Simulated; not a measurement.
Base system: PbTiO3 in the cubic perovskite structure (space group Pm-3m, No. 221; a = 3.966 Å). Axes: x, y, z lie along the cube axes.

It is then changed as follows: a pure shear with ε_xz = ε_zx = 0.0249; the atoms relax in the strained cell.

Levels (PAW): PBE (420 eV, no spin-orbit coupling); r2SCAN (500 eV, spin-orbit coupling left out).

The geometry is relaxed with PBE.

- PBE gap character: indirect, S → Z
- PBE lowest conduction level above the VBM at special points: Z 1.55 eV; Γ 1.60 eV; S 1.63 eV; C₀ 3.19 eV
- PBE smallest direct gap: 1.57 eV

With r2SCAN at the same geometry, the gap character is still indirect, S → Z; the lowest conduction level above the VBM at special points changes from Z 1.55 eV; Γ 1.60 eV; S 1.63 eV; C₀ 3.19 eV to Z 1.85 eV; Γ 1.88 eV; S 1.92 eV; C₀ 3.46 eV; the smallest direct gap goes up by 0.30 eV to 1.87 eV.

Single points use the geometry relaxed with PBE. Spin-orbit coupling, missing from the scalar runs, can matter with Pb. Whether these cells are dynamically stable was not tested. All final runs are without spin polarisation. Many cubic perovskites are stable only at high temperature; tilts and polar distortions were not tested. This is not the structure that PbTiO3 has at room temperature and ambient pressure. Labels are those of the standard path for the cell's own space group.
